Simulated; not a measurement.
Start of a relaxation of CaF2-ML on CaF2-ML on CaF2-ML on CaF2-ML on CaF2-ML on CaF2-ML (facing atoms over hollows or bridges; CaF2-ML a predicted or substrate-bound sheet, here free):

```
CELL_PARAMETERS angstrom
      3.59184     0.00000     0.00000
     -1.79592     3.11062     0.00000
      0.00000     0.00000    44.90000
ATOMIC_POSITIONS crystal
  F  0.66667 0.33333 0.20045
  Ca 0.00000 0.00000 0.22160
  F  0.33333 0.66667 0.24276
  F  0.00000 0.00000 0.31180
  Ca 0.33333 0.66667 0.33296
  F  0.66667 0.33333 0.35412
  F  0.33333 0.66667 0.42316
  Ca 0.66667 0.33333 0.44432
  F  0.00000 0.00000 0.46548
  F  0.66667 0.33333 0.53452
  Ca 0.00000 0.00000 0.55568
  F  0.33333 0.66667 0.57684
  F  0.00000 0.00000 0.64588
  Ca 0.33333 0.66667 0.66704
  F  0.66667 0.33333 0.68820
  F  0.33333 0.66667 0.75724
  Ca 0.66667 0.33333 0.77840
  F  0.00000 0.00000 0.79955
```

These are PBE+D3(BJ) (plane waves to 420 eV, PAW) values and carry that method's errors. Spin–orbit coupling is left out. Its k-point mesh 9×9×1, Fermi–Dirac width 0.01 eV. A dipole correction is on.

Held fixed: the whole cell; free forces relaxed under 0.012 eV/Å.

Problem. What does it relax into, and how much energy is released?

Solution. The energy falls by 1.601 eV, and the end has space group P-3m1, which the start had and the run cannot lower; the largest move of an atom within the cell is 3.834 Å (Ca17).

```
CELL_PARAMETERS angstrom
      3.59184     0.00000     0.00000
     -1.79592     3.11062     0.00000
      0.00000     0.00000    44.90000
ATOMIC_POSITIONS crystal
  F  0.66667 0.33333 0.28563
  Ca 0.00000 0.00000 0.30700
  F  0.33333 0.66667 0.32747
  F  0.00000 0.00000 0.36386
  Ca 0.33333 0.66667 0.38426
  F  0.66667 0.33333 0.40462
  F  0.33333 0.66667 0.44103
  Ca 0.66667 0.33333 0.46140
  F  0.00000 0.00000 0.48177
  F  0.66667 0.33333 0.51823
  Ca 0.00000 0.00000 0.53860
  F  0.33333 0.66667 0.55897
  F  0.00000 0.00000 0.59538
  Ca 0.33333 0.66667 0.61574
  F  0.66667 0.33333 0.63614
  F  0.33333 0.66667 0.67253
  Ca 0.66667 0.33333 0.69300
  F  0.00000 0.00000 0.71437
```
